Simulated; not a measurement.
Consider a 28-atom cell of (Si,C)3N4 started in the beta-Si3N4 type structure, site fractions Si 0.500, C 0.500, short-range order -0.33 in the first shell of the mixed sites (0 is random, a negative value favours unlike neighbours), space group P1 at the end. Its relaxed geometry:

```yaml
crystal:
  lattice:
    - [-0.02741, 0.01587, 5.31870]
    - [7.31613, -0.12627, -0.03197]
    - [-3.76800, 6.39381, 0.03537]
  atoms:
    - { symbol: Si, position: [0.37476, 0.25214, 0.81721] }
    - { symbol: C, position: [0.87951, 0.23371, 0.84137] }
    - { symbol: C, position: [0.14824, 0.82113, 0.14258] }
    - { symbol: Si, position: [0.62025, 0.75742, 0.18594] }
    - { symbol: Si, position: [0.12576, 0.42714, 0.24642] }
    - { symbol: C, position: [0.62839, 0.38750, 0.23286] }
    - { symbol: C, position: [0.37463, 0.54428, 0.68091] }
    - { symbol: Si, position: [0.89224, 0.58447, 0.78420] }
    - { symbol: C, position: [0.38970, 0.16722, 0.38664] }
    - { symbol: Si, position: [0.87260, 0.17900, 0.41853] }
    - { symbol: C, position: [0.11380, 0.87511, 0.57698] }
    - { symbol: Si, position: [0.61752, 0.81137, 0.59469] }
    - { symbol: N, position: [0.37921, 0.32433, 0.62055] }
    - { symbol: N, position: [0.87456, 0.31556, 0.69451] }
    - { symbol: N, position: [0.08374, 0.69230, 0.40748] }
    - { symbol: N, position: [0.60240, 0.62255, 0.32214] }
    - { symbol: N, position: [0.34815, 0.97248, 0.65695] }
    - { symbol: N, position: [0.88966, 0.98510, 0.68884] }
    - { symbol: N, position: [0.15349, 0.03678, 0.31082] }
    - { symbol: N, position: [0.60242, 0.03194, 0.34013] }
    - { symbol: N, position: [0.10471, 0.31396, 0.97175] }
    - { symbol: N, position: [0.64689, 0.30184, 0.97064] }
    - { symbol: N, position: [0.34058, 0.69873, 0.06188] }
    - { symbol: N, position: [0.90565, 0.73944, 0.05675] }
    - { symbol: N, position: [0.40021, 0.30591, 0.27951] }
    - { symbol: N, position: [0.85183, 0.32505, 0.29530] }
    - { symbol: N, position: [0.16885, 0.64416, 0.71022] }
    - { symbol: N, position: [0.61026, 0.64937, 0.70420] }
```

Methods: PBE (plane waves to 420 eV, PAW); HSE06 (plane waves to 420 eV, PAW). Geometries and values that name no level are of the first. Spin–orbit coupling is left out; PBE gaps are too small against experiment. Its k-point mesh 4×4×4, Fermi–Dirac width 0.01 eV. HSE06 ran on meshes of its own (3×3×3); its edges and gaps are taken over the mesh and over extra points off it, mostly where PBE has its edges.

Work out the volume per atom and the bond lengths from the relaxed geometry above, and predict the gap and whether the cell has kept its structure type.


- volume per atom = 8.79 Å³
- N–Si bonds = 1.745 Å on average, from 1.680 to 1.804 (24)
- C–N bonds = 1.451 Å on average, from 1.274 to 1.707 (21)
- check of the structure type = not passed: over a tenth of the atoms count other neighbours than the ideal type within 1.2 times their shortest bond (scaled by covalent radii), so no mixing enthalpy is given
- PBE gap over the mesh and a search of the zone = 2.33 eV
- HSE06 gap (3×3×3 mesh and extra points off it) = 3.69 eV
